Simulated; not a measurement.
A 47-atom cell of Ru vacancy + Ir on the Ru site in hcp Ru, charge 0, off equilibrium (a step of a relaxation). All values below come from PBE, PAW (plane waves to 420 eV). 4×4×4 shifted k-points, no spin polarisation. The relaxation began from host sites. No random moves were made, so the site's symmetry is held.

```
47
Lattice="8.164 0.000 0.000 0.000 9.427 0.000 0.000 0.000 8.586" Properties=species:S:1:pos:R:3 pbc="T T T"
Ir     0.000     3.143     3.220
Ru     1.361     0.786     3.220
Ru     1.361     3.928     1.073
Ru     0.000     1.571     5.366
Ru     0.000     3.143     7.513
Ru     1.361     0.786     7.513
Ru     1.361     3.928     5.366
Ru     0.000     6.284     1.073
Ru     0.000     7.856     3.220
Ru     1.361     5.500     3.220
Ru     1.361     8.641     1.073
Ru     0.000     6.284     5.366
Ru     0.000     7.856     7.513
Ru     1.361     5.500     7.513
Ru     1.361     8.641     5.366
Ru     2.721     1.571     1.073
Ru     2.721     3.143     3.220
Ru     4.082     0.786     3.220
Ru     4.082     3.928     1.073
Ru     2.721     1.571     5.366
Ru     2.721     3.143     7.513
Ru     4.082     0.786     7.513
Ru     4.082     3.928     5.366
Ru     2.721     6.284     1.073
Ru     2.721     7.856     3.220
Ru     4.082     5.500     3.220
Ru     4.082     8.641     1.073
Ru     2.721     6.284     5.366
Ru     2.721     7.856     7.513
Ru     4.082     5.500     7.513
Ru     4.082     8.641     5.366
Ru     5.443     1.571     1.073
Ru     5.443     3.143     3.220
Ru     6.803     0.786     3.220
Ru     6.803     3.928     1.073
Ru     5.443     1.571     5.366
Ru     5.443     3.143     7.513
Ru     6.803     0.786     7.513
Ru     6.803     3.928     5.366
Ru     5.443     6.284     1.073
Ru     5.443     7.856     3.220
Ru     6.803     5.500     3.220
Ru     6.803     8.641     1.073
Ru     5.443     6.284     5.366
Ru     5.443     7.856     7.513
Ru     6.803     5.500     7.513
Ru     6.803     8.641     5.366
```

Problem. Which atoms (counted from 1) feel the largest forces, and how much energy is released by the end of this relaxation?

Solution. 
```json
[
 {"atom": "Ir1", "Fx": "0.00", "Fy": "-0.58", "Fz": "-0.11", "size (eV/Å)": "0.59"},
 {"atom": "Ru5", "Fx": "0.00", "Fy": "-0.54", "Fz": "0.00", "size (eV/Å)": "0.54"},
 {"atom": "Ru6", "Fx": "-0.45", "Fy": "0.23", "Fz": "-0.03", "size (eV/Å)": "0.51"},
 {"atom": "Ru38", "Fx": "0.45", "Fy": "0.23", "Fz": "-0.03", "size (eV/Å)": "0.51"}
]
```
Relaxation lowers the energy by 0.089 eV.
